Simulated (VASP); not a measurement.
**BaO: band gap against strain**

BaO (rock salt, Fm-3m, 22.117 Å³/atom and stress up to 0.05 GPa in the relaxed cell, cube axes along x, y and z) under an equal strain ε along all three axes. PBE in VASP (plane waves, PAW), 600 eV, 10×10×10 Γ-centred mesh, Gaussian smearing 0.05 eV; ions are relaxed, or left where forces stay under 0.02 eV/Å, within the symmetry of each cell. Gaps are the smallest on the run's k-mesh, which can miss an edge that lies off it, without spin-orbit coupling; in all rows the valence edge lies at about 1.1 Å⁻¹ from Γ and the conduction edge at about 1.1 Å⁻¹ from Γ.

Here s stands for strain and Eg for gap.

| strain (%) | gap (eV) |
|---|---|
| -1.50 | 1.96 |
| -1.00 | 2.01 |
| -0.50 | 2.06 |
| 0.00 | 2.10 |
| 0.50 | 2.15 |
| 1.00 | 2.19 |
| 1.50 | 2.23 |
| 3.00 | ? |

The 7 complete rows are fitted with a straight line, Eg against s. Means: s 0, Eg 2.100. About the means, the sum of products is 0.63000 and the sum of squares of s is 7.0000; the slope is their ratio. Least squares gives Eg = 2.100 + 0.0900·s. Residuals (row less fit): -0.005, 0.000, 0.005, 0.000, 0.005, 0.000, -0.005; standard error 0.004 (degrees of freedom: 5). Over these rows the gap moves by 9.0 ± 0.2 eV per unit strain, or 3.0 eV per unit of ln V.

Task: What does the fit predict for Eg at s = 3.00, and how far is the calculated value from it?

Result: Eg = 2.100 + 0.0900 × 3.0 = 2.370 eV. The calculation gives 2.31 eV, 0.060 eV below the prediction (17.1 % of the range of Eg in the table). The row lies outside the fitted rows, so this is an extrapolation. The scatter of the fitted rows lies at the last printed digit.

A polynomial of degree 2 through the 12 other runs of the series gives 2.32 there, so most of the miss is curvature that the fit leaves out. Other structures, which can take over under pressure, weren't tried. Rows are the converged runs of the series near zero and its far end, less any whose ions stayed unrelaxed beside relaxed ones; series whose fitted rows scatter by over a few per cent of the range, as at a crossing or softening among them, aren't shown in this form. Most that stay on the fit to the last digits aren't either.
